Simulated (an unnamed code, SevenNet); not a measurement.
For 1T (CdI2-type) MgCl2, the machine-learned potential SevenNet-l3i5 (trained on PBE and PBE+U data) gives:

* **lattice parameter a**: 3.680 Å
* **lattice parameter c**: 6.695 Å

Question: What does PBE (unnamed code, PAW) give for the same quantities?

Answer: 
- lattice constant a: 3.675 Å (drops by 0.1 %)
- lattice parameter c: 6.790 Å (goes up by 1.4 %)

Changes are worked out from the printed values.

Unless a cell is named, each level is at its own relaxed cell (SevenNet-l3i5 26.17, PBE 26.47 Å³/atom).

Caveats: the cell comes from a level without a dispersion term, which matters for the spacing of layers, chains or molecules (PBE). The unnamed code's density-functional and Hartree–Fock values are scalar-relativistic unless marked +SOC, with PAW data made under PBE.
